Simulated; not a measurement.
A short convergence ladder for Ni (Fm-3m, 1 atom in the cell)

```
Ni
1.0
    0.00000     1.75472     1.75472
    1.75472     0.00000     1.75472
    1.75472     1.75472     0.00000
Ni
1
Direct
  0.00000   0.00000   0.00000
```
Moments meant for the start (each program seeds them in its own way; μB, in the order of the atoms Ni): 1.0.

Base method: PBE, PAW files (plane waves).

Base settings: basis.ecutwfc = 420 eV; kpoints.mp_grid.grid = 16 16 16; hamiltonian.xc = pbe; hamiltonian.pseudopotentials = {kind: paw} (the program's default PAW files); magnetization.spin_polarized = true; scf.occupations.method = gaussian; scf.occupations.width = 0.1 eV.

The count of work is k-points × plane waves × bands × iterations; it is no time. 

**The size of a vacancy's supercell**

On Ni (Fm-3m, 2 atoms in the cell), and larger cells.

Steps: 2 x 1 x 1 supercell, one Ni atom taken out, nothing relaxed; 2 x 2 x 1 supercell, one Ni atom taken out, nothing relaxed; and so on, with the mesh thinned in proportion.

Only quantities that move along the ladder and can be compared are tabulated.

| atoms | unrelaxed vacancy energy (eV) | count of work / last |
|---|---|---|
| 2 | 1.228 | 0.063 |
| 4 | 1.447 | 0.23 |
| 8 | 1.394 | 0.15 |
| 27 | 1.563 | 1.0 |

Smallest size that holds the unrelaxed vacancy energy within 0.1 eV: not settled: the last two steps still differ by 0.17 eV, over half the tolerance, so the ladder does not show it.

On the base run: the starting cell has typed, rounded lattice constants, without a prior relaxation at this level. Its lattice was rescaled by up to half a per cent. With one magnetic atom in the cell only a parallel order is possible.

Left out of this page: 1 run of the series outside the window shown, repeating another row's setting, or not comparable; 1 run of the series stopped by limits of time or memory.

Keys are those of the program.
